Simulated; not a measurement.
Troubleshooting the program: a failed run on CrPbO₃ (R-3c, 10 atoms in the cell). The aim is a self-consistent single point with DFT, PBE+U, plane waves, default PAW files.

Cell that was meant: a = 5.3163 Å, b = 5.3163 Å, c = 5.3163 Å, α = 60.11°, β = 60.11°, γ = 60.11°.

Part of the input:

Input:
```yaml
  spin_polarized: true
scf:
  occupations: { method: gaussian, width: 0.0037 Ry }
  max_iter: 4
output:
  forces: true
  eigenvalues: true
```

The program printed (abridged):

```
SCF iter   1: F=—  HF=-33964.833161 eV  |F-HF|=—  |Δ(HF+E_count)|=         —  Δρ=5.09e-2 (↑5.09e-2 ↓5.07e-2)  dr2=5.50e0  dr2_m=1.28e0  M=4.000 μB ∫|m|=5.907 μB  β_m=0.30  ethr=3.10e-3  ⟨swp⟩=6.6  Hψ=8289  notcnv=0
all-band conjugate gradients solve this SCF's bands
preconditioner: auto → Kerker (q_TF=auto, 2.663 Å⁻¹)
   [... lines left out ...]
SCF iter   3: F=—  HF=-33965.688015 eV  |F-HF|=—  |Δ(HF+E_count)|=   4.12e-1  Δρ=2.30e-2 (↑2.30e-2 ↓2.13e-2)  dr2=6.87e-1  dr2_m=3.10e-1  M=4.127 μB ∫|m|=6.086 μB  β_m=0.30  ethr=1.78e-3  ⟨swp⟩=6.8  Hψ=15079  notcnv=0
SCF iter   4: F=—  HF=-33965.959993 eV  |F-HF|=—  |Δ(HF+E_count)|=   2.72e-1  Δρ=1.78e-2 (↑1.78e-2 ↓1.28e-2)  dr2=1.27e-1  dr2_m=1.82e-1  M=4.046 μB ∫|m|=6.097 μB  β_m=0.30  ethr=7.47e-4  ⟨swp⟩=7.0  Hψ=14899  notcnv=0
Occupation matrices written to unconverged_occupation_matrices
Error: did not converge after 4 iterations: onsite_residual = 3.57e-1 (threshold 1.00e-7), under the density mixer `msr1`, which `scf.mixing.algorithm: auto` chose by the deck's other keys (type `scf.mixing.algorithm: msr1` to keep it); raise `scf.max_iter`, which need not help a stalled SCF, or adjust the mixing (`scf.mixing`) or, under a smearing, its width (`scf.occupations.width`, in either direction: another width is another result); this SCF holds its density and magnetisation to the symmetry operations that it keeps, and cannot end on a state that breaks one of them: if the state sought breaks one, re-run with `crystal.symmetry.detect: false`, without [...]
```

Q: Find the mistake and give the fix.

A: The fault is an iteration limit that is too low. The loop is cut before its threshold is met, so whatever is printed at the end is not self-consistent. To fix it, raise the limit, or leave it to the default. The run ended unconverged after 4 iterations.

An input that runs soundly differs in these lines (not the only fix; some lines may just follow from the change or write a value another way):
```diff
-  max_iter: 4
```

With that input, the run converged in 19 iterations: free energy E − TS (on the zero of these files) -33966.3827 eV; Fermi level (on the code's own zero) 13.15 eV; pressure 23.27 GPa; largest force (vector length) 0.233 eV/Å; size of the cell's spin moment 4.03 μB (DFT, PBE+U, plane waves, default PAW files).

On the sound input: the starting cell was generated: these elements placed on a structure prototype, without a prior relaxation; it need not be a known phase or ordering of this composition. The magnetic order is the one reached from the typed start; others were not searched systematically. With U or open f shells several self-consistent states can exist. With a pressure of about 23 GPa the cell is away from its equilibrium volume at this level. The program's pressure includes its estimate of the finite-basis (Pulay) stress. Without the estimate this run gives 22.56 GPa.

These are the values that this program gave, and no reference: magnets with a U can end in a higher state.
